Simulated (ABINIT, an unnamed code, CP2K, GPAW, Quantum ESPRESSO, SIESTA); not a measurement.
Code comparison for NaBr (Fm-3m, 2 atoms in the cell)

Relaxation of cell and atoms.

```xyz
2
Lattice="0.0000 2.9645 2.9645 2.9645 0.0000 2.9645 2.9645 2.9645 0.0000" Properties=species:S:1:pos:R:3 pbc="T T T"
Na     0.0000     0.0000     0.0000
Br     2.9645     2.9645     2.9645
```

Shared settings, as the unnamed code writes them: kpoints.mp_grid.grid = 5 5 5; scf.occupations.method = fermi_dirac; scf.occupations.width = 0.0007 Ry. Potentials and cutoffs stand in the table.

```tsv
code	model	final volume (Å³/atom)	gap on the mesh (eV)	cutoff
SIESTA	GGA PBE, numerical atomic orbitals DZP, PseudoDojo PBE standard norm-conserving potentials (rewritten from UPF to PSML)	27.09	4.198	grid 350 Ry
ABINIT	PBE, PAW (JTH v2.0 PBE PAW)	27.64	4.043	816 eV
unnamed code	PBE, default PAW files	27.44	4.070	default
CP2K	PBE, GPW, DZVP-MOLOPT-SR-GTH basis, GTH-PBE potentials (GTH_POTENTIALS)	27.70	4.044	grid 950 Ry
GPAW	PBE, GPAW PAW datasets PBE (gpaw-data 1.0.1)	27.39	4.085	850 eV
Quantum ESPRESSO	PBE, PseudoDojo standard norm-conserving (PBE) pseudopotentials	27.48	4.067	90 Ry
```

Gaps are read on the mesh. GPAW's relaxation stopped at its force threshold with 0.08 GPa of pressure left, so its volume is slightly too small, and its small differences from the unnamed code and Quantum ESPRESSO in volume aren't resolved.

The spread over the programs that give each value: final volume within 0.61 Å³/atom; gap on the mesh within 0.155 eV.

SIESTA and CP2K use small atom-centred bases, whose incompleteness enters pressures, forces and empty levels differently from a plane-wave cutoff. The programs treat the finite-basis stress differently while the cell relaxes: the unnamed code adds an estimate of it, ABINIT smooths its cutoff (ecutsm).

The starting cell comes from a database of computed structures (which also holds hypothetical and non-ambient phases and stackings), without a prior relaxation at this level. Its lattice was rescaled by a random factor within 2.5 % of one.

Keys are those of the unnamed code.
